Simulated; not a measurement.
Starting geometry of a relaxation of a model of amorphous Si26O36C8, as a machine-learned potential (CHGNet) and a short ab initio anneal left it, thermal displacements included (the thermostat lags, so the frame can be far hotter than the set 300 K). It is a model cell: composition and starting density were chosen by hand, and all elements were melted together.

```
C4O18Si13
1.0
    9.86015     0.00000     0.00000
    0.00000     9.86015     0.00000
    0.00000     0.00000     9.86015
Si O C
26 36 8
Cartesian
  4.10257   1.52636   8.68575
  2.77586   2.52546   5.98898
  6.37019   4.56945   2.98474
  8.38778   6.79943   3.83795
  2.92880   0.44747   3.81033
  5.64330   8.90968   7.54098
  4.03020   5.02845   5.10022
  7.59659   1.66110   9.10446
  2.85302   8.95596   8.60254
  4.92339   5.89512   8.15572
  0.20774   8.94348   7.84069
  6.71681   4.23581   0.05144
  0.01446   6.66508   6.30655
  3.65165   3.93542   1.10624
  7.19829   9.34816   4.68024
  7.93819   6.33461   8.27203
  2.18377   7.21577   3.67167
  6.86489   8.28285   0.04375
  5.78179   9.83454   2.71666
  9.16222   3.17316   0.05711
  9.41463   4.43358   7.86411
  3.28992   6.42762   0.55135
  7.94617   2.09521   3.49136
  0.66180   1.38249   1.93113
  9.37740   8.97634   0.10429
  8.90796   1.60240   6.47356
  4.38674   0.54314   3.05936
  6.21747   9.14176   6.01450
  2.86303   8.04442   0.17242
  3.21759   6.07046   4.01074
  3.87307   8.68167   7.39048
  6.89614   1.27221   2.49809
  2.11168   1.36443   2.68854
  2.73558   0.63885   8.84223
  1.13409   3.09238   6.06462
  4.22353   2.54081   0.15616
  5.15971   4.23488   4.02507
  5.82842   4.67648   8.70578
  4.44961   5.71705   6.49570
  3.67134   2.56004   7.52271
  8.14985   1.18876   4.89870
  0.78766   2.37858   0.61285
  0.59597   5.61378   7.35836
  6.58881   2.66055   0.07054
  0.27832   9.68772   1.39412
  1.60343   5.98584   1.18569
  9.57208   2.26141   3.16326
  1.68938   8.38441   7.65881
  0.02533   0.28450   6.73918
  1.26704   6.78260   5.19079
  6.81466   6.24863   3.37546
  2.96333   1.10324   5.19301
  5.93259   8.95030   1.34683
  7.61536   3.67599   3.67833
  8.50372   6.27866   5.34702
  2.37156   8.77330   3.84330
  5.30132   0.42968   8.60130
  9.15964   7.57127   7.42226
  7.56843   1.78909   7.36518
  3.47858   5.90467   8.79378
  5.57351   4.46747   1.42855
  3.20129   3.78463   5.10735
  7.76345   9.72737   9.33728
  8.19882   4.61271   1.05544
  9.85961   2.94903   6.80893
  1.03126   6.49003   2.37691
  6.18512   7.32747   8.21673
  8.31477   7.09373   0.25128
  8.61318   5.96171   1.24145
  9.53053   6.23562   2.46997
```

All values below come from PBE, scalar-relativistic without spin-orbit coupling (plane waves to 420 eV, PAW). Sampling: the zone centre alone; Fermi-Dirac width 0.02 eV; no spin polarisation. The cell may change its volume and shape.

Bonds are counted up to Si-Si 2.60 Å, Si-O 2.28 Å, Si-C 2.19 Å, O-O 1.58 Å, O-C 1.60 Å, C-C 1.78 Å. Two cations that share two anions don't count as bonded, nor two that share one unless they lie closer than Si-Si 2.38 Å, Si-C 2.00 Å, C-C 1.63 Å.

Problem. What does the relaxation do?

Solution. The energy falls by 190 meV/atom in 27 steps, and the largest force component goes from 5.54 to 0.029 eV/Å. The calculation finished and met its thresholds. The volume changes by +2.0 %, to 977.4 Å³ (the energy change holds a step of up to some meV/atom where a fresh plane-wave basis is taken at the new cell). Stress components of up to 0.0 GPa stay. Mean coordination at one set of cut-offs (metal atoms count anions alone where O, N, F or Cl are present): Si 3.88 to 3.81, O 2.08 to 2.08, C 3.25 to 3.25. A later run seeded with moments lost them.

Problem. How do the atoms move (Å, apart from the cell's own change and a common shift)?

Solution. 
```csv
atom,dx,dy,dz
O47,-0.33,-0.64,-0.21
O55,0.46,-0.48,-0.26
O57,-0.14,0.44,-0.51
O35,-0.09,-0.39,-0.48
O40,-0.60,-0.01,-0.09
O53,0.04,-0.48,0.17
C63,-0.06,0.21,0.45
O38,0.07,0.43,0.24
O49,-0.30,-0.37,-0.07
O36,-0.21,0.39,-0.18
O43,0.23,-0.37,-0.18
Si21,0.28,-0.34,-0.13
O46,-0.01,0.43,-0.10
O41,-0.25,-0.35,0.00
C65,0.03,-0.23,-0.35
O27,-0.05,-0.40,-0.10
Si13,0.17,-0.35,-0.13
C64,0.16,0.22,-0.28
O30,0.15,0.28,0.22
O42,-0.13,0.20,0.31
Si15,-0.12,-0.36,0.02
O39,0.37,0.09,0.02
C67,-0.02,0.33,0.16
O52,0.27,0.19,-0.15
O29,0.31,0.15,0.12
Si1,-0.27,0.22,-0.07
O50,-0.12,0.32,0.08
O61,0.24,-0.02,0.25
O62,-0.11,0.24,0.22
Si10,0.08,0.34,-0.01
O37,0.09,0.27,0.18
Si17,-0.18,-0.01,0.28
Si14,0.15,-0.01,0.29
Si23,-0.12,-0.30,-0.02
O32,-0.26,-0.16,0.11
C70,0.04,0.29,-0.13
C69,0.16,0.21,-0.17
O54,-0.16,-0.27,0.02
Si6,-0.22,0.19,-0.07
O34,0.13,-0.01,0.27
O51,0.24,-0.15,0.03
Si3,0.06,0.02,0.27
O44,-0.03,0.10,-0.26
Si26,-0.09,-0.25,-0.05
O45,0.17,-0.01,-0.22
Si19,0.07,-0.24,0.08
O58,0.04,-0.15,-0.21
O48,-0.07,-0.03,0.23
Si2,-0.17,0.12,-0.12
Si20,0.17,0.15,-0.01
Si12,-0.02,0.10,0.20
Si25,-0.21,0.03,0.03
O60,0.07,0.18,-0.04
C68,0.09,0.18,-0.02
Si7,0.08,0.18,0.03
Si11,-0.11,-0.15,0.05
Si18,0.00,0.17,0.09
Si5,0.04,-0.05,-0.17
O59,0.11,-0.09,0.10
Si16,-0.08,0.16,0.01
C66,-0.01,0.16,-0.05
Si8,0.15,0.06,0.05
O33,-0.13,-0.09,0.03
Si9,0.06,-0.10,0.10
O31,0.06,-0.10,0.05
Si22,-0.10,0.07,0.01
Si24,-0.04,-0.06,-0.02
Si4,0.04,-0.06,0.02
O28,-0.05,-0.05,-0.01
O56,-0.02,0.03,0.03
```
